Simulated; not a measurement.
Input:

```xyz
8
Lattice="3.7530 0.0000 0.0000 -1.8765 3.2502 0.0000 0.0000 0.0000 15.2102" Properties=species:S:1:pos:R:3 pbc="T T T"
Ga     0.0000     2.1668     2.6022
Ga     1.8765     1.0834    10.2073
Ga     1.8765     1.0834    12.6081
Ga     0.0000     2.1668     5.0030
Se     0.0000     2.1668     9.0715
Se     1.8765     1.0834     1.4664
Se     1.8765     1.0834     6.1387
Se     0.0000     2.1668    13.7438
```

No spin polarisation.

Level of theory: r2SCAN+rVV10 (PAW, no spin-orbit coupling), earlier PAW set. Γ-centred 10×10×2 mesh, Fermi–Dirac width 0.05 eV.

**Question.** Estimate the stress (xx, yy, zz, yz, xz, xy; compression positive).

**Answer.** (0.95, 0.95, 3.32, 0.00, 0.00, 0.00) GPa.

**Question.** What is the computed valence-band top at Γ (three highest levels, from the VBM)?

**Answer.** 0.00, -1.65, -1.65 eV.

The levels and masses belong to the bands next to the band gap. The cells carry an imposed strain or load. Stability against distortions was not tested. The cell was made from GaSe in the beta-GaS type structure (space group P6_3/mmc, No. 194; layered, stacked along the Cartesian z axis) by this change: uniaxial strain ε_zz = −5.63 %.
